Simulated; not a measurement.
## (MgO)6/(ZnO)6 rock salt (001) superlattice on ZnO +3.0% (ZnO held in this type, which need not be the stable form)

A (001) superlattice of 6 layers of MgO and 6 of ZnO (both in the rock salt type), in-plane lattice that of ZnO strained by +3 %; the cell holds Mg6O12Zn6 (ZnO held in this type, which need not be the stable form). Offsets are the edge of ZnO less that of MgO.

Levels used, each named beside its values: PBE (plane waves to 420 eV, PAW); HSE06 (plane waves to 420 eV, PAW); HSE06 with spin-orbit coupling (plane waves to 420 eV, PAW). Geometries and values that name no level are of the first. Values not marked SOC have no spin–orbit coupling; PBE gaps are too small against experiment. Its k-point mesh 8×8×1, Fermi–Dirac width 0.01 eV. HSE06 ran on meshes of its own (5×5×1, 6×6×5); its edges and gaps are taken over the mesh and over extra points off it, mostly where PBE has its edges.

| Property | Value |
|---|---|
| period | 24.92 Å |
| in-plane lattice vector | 3.154 Å |
| strain of bulk MgO held on this lattice, in plane and along the normal | +4.85 %, then -2.84 % |
| strain of bulk ZnO held on this lattice, in plane and along the normal | +3.00 %, then -3.46 % |
| PBE gap of the superlattice over the mesh and listed points off it | 1.33 eV |
| HSE06 gap of the superlattice over the mesh and listed points off it | 2.98 eV |
| HSE06+SOC gap of the superlattice over the mesh and listed points off it | 2.98 eV |
| valence offset, ZnO less MgO (PBE) | +1.01 eV |
| valence offset, ZnO less MgO (HSE06 edges on the PBE line-up) | +0.94 eV |

```yaml
crystal:
  lattice:
    - [3.15363, 0.00000, 0.00000]
    - [0.00000, 3.15363, 0.00000]
    - [0.00000, 0.00000, 24.92443]
  atoms:
    - { symbol: Mg, position: [0.00000, 0.00000, 0.99693] }
    - { symbol: O, position: [0.50000, 0.50000, 0.99795] }
    - { symbol: Mg, position: [0.50000, 0.50000, 0.08069] }
    - { symbol: O, position: [0.00000, 0.00000, 0.08046] }
    - { symbol: Mg, position: [0.00000, 0.00000, 0.16344] }
    - { symbol: O, position: [0.50000, 0.50000, 0.16352] }
    - { symbol: Mg, position: [0.50000, 0.50000, 0.24643] }
    - { symbol: O, position: [0.00000, 0.00000, 0.24635] }
    - { symbol: Mg, position: [0.00000, 0.00000, 0.32919] }
    - { symbol: O, position: [0.50000, 0.50000, 0.32942] }
    - { symbol: Mg, position: [0.50000, 0.50000, 0.41294] }
    - { symbol: O, position: [0.00000, 0.00000, 0.41193] }
    - { symbol: Zn, position: [0.00000, 0.00000, 0.49595] }
    - { symbol: O, position: [0.50000, 0.50000, 0.49548] }
    - { symbol: Zn, position: [0.50000, 0.50000, 0.57908] }
    - { symbol: O, position: [0.00000, 0.00000, 0.57923] }
    - { symbol: Zn, position: [0.00000, 0.00000, 0.66305] }
    - { symbol: O, position: [0.50000, 0.50000, 0.66297] }
    - { symbol: Zn, position: [0.50000, 0.50000, 0.74683] }
    - { symbol: O, position: [0.00000, 0.00000, 0.74690] }
    - { symbol: Zn, position: [0.00000, 0.00000, 0.83080] }
    - { symbol: O, position: [0.50000, 0.50000, 0.83065] }
    - { symbol: Zn, position: [0.50000, 0.50000, 0.91392] }
    - { symbol: O, position: [0.00000, 0.00000, 0.91439] }
```
